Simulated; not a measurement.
**The (21-32) surface of hcp Zn in its 1x1 cell, outermost plane spacing 0.55 Å in the ideal cut**

Method: PBE (plane waves to 420 eV, PAW).

Slab: 26 atoms, 10.4 Å thick at the start (thin: gaps and levels are the slab's own); k 7x6x1, smearing 0.1 eV, dipole-corrected; all atoms relaxed; held to the start's symmetry, so lower structures may exist; no spin, no spin-orbit, no U.

The surface energy (mean of both faces) is 0.88 J/m², the surface energy before relaxation comes out as 1.02 J/m² and the work function of the top face comes out as 4.11 eV. The energy released by relaxation is 0.63 eV and the cost is roughly 40 core-minutes.
